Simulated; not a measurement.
# B on the Ga site in metastable zinc-blende GaN

These are PBE, PAW (plane waves to 420 eV) values and carry that method's errors. A 2×2×2 supercell of 64 sites was used; the energies come from a 2×2×2 shifted sampling of its zone. Site at the start: the Ga site. Energies of charged states are corrected for periodic images (point charge plus alignment at distant sites). Dielectric constants: PBE linear response of the host. Host gap at this level: 1.54 eV. A cell of this size leaves errors of a few tenths of an eV. PBE underestimates the host's gap, which shifts levels and can delocalise carriers. Spin–orbit coupling is left out. Each state is the lowest found from its start.

Formation energies E_f are given with the Fermi level at the valence-band maximum. Chemical conditions: Ga-rich (Δμ(Ga) = 0.00 eV, Δμ(B) = -1.63 eV, bounded by bulk hexagonal BN (AA'); only phases computed here count, gases as isolated molecules at 0 K); N-rich (Δμ(Ga) = -0.87 eV, Δμ(B) = -2.50 eV, bounded by bulk hexagonal BN (AA'); only phases computed here count, gases as isolated molecules at 0 K). Reference phases: B: alpha boron, Ga: alpha gallium.

| charge | moment (μB) | largest move off a lattice site (Å) | image correction with alignment (eV) | E_f, Ga-rich (eV) | E_f, N-rich (eV) |
|---|---|---|---|---|---|
| +1* | 0.9 | 0.29 | – | – | – |
| 0 | not spin-polarised | 0.29 | 0.00 | 2.12 | 2.12 |
| −1* | fractional | 0.30 | – | – | – |

* At this level the carrier isn't localised at the defect: at charge +1 holes occupy the valence band; at charge −1 electrons occupy the conduction band. Such a state is shallow or no state of the defect, and this cell gives it no level.

Flagged in the runs: a doubtful potential alignment.
